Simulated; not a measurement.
Electron-phonon data for Mg₂Si (P4/nmm)

Data:

```yaml
crystal:
  lattice:
    - [4.13913, 0.00000, 0.00000]
    - [0.00000, 4.13913, 0.00000]
    - [0.00000, 0.00000, 6.90936]
  atoms:
    - { symbol: Mg, position: [0.50000, 0.50000, 0.00000] }
    - { symbol: Mg, position: [0.00000, 0.00000, 0.00000] }
    - { symbol: Mg, position: [0.50000, 0.00000, 0.35818] }
    - { symbol: Mg, position: [0.00000, 0.50000, 0.64182] }
    - { symbol: Si, position: [0.50000, 0.00000, 0.74478] }
    - { symbol: Si, position: [0.00000, 0.50000, 0.25522] }
```

Level of theory: PBEsol, DFPT electron-phonon coupling, linearised Boltzmann equation (plane waves, PAW, scalar-relativistic). Geometry: relaxed with this functional, without spin-orbit coupling.

```yaml
resistivity at 300 K: 25 (x), 25 (y), 60 (z) μΩ·cm
resistivity at 77 K: 3.4 (x), 3.4 (y), 7.7 (z) μΩ·cm
```

A metal at this level (no band gap). Only scattering by harmonic phonons is included (no impurities, grain boundaries, electron-electron scattering or thermal expansion). Spin-orbit coupling is left out. The squared frequency of the phonon mode least converged on the k mesh is uncertain by about 15 %. Halving the electron mesh (20x20x12) moves the resistivity by up to 8 % at 300 K. Smearing 0.20 eV; phonons on a 4x4x2 q mesh, which this run doesn't test and which matters most at low temperature.

Mg2Si (P4/nmm) is not the form stable at room temperature and pressure; it is a metastable, high-pressure, high- or low-temperature or hypothetical form.
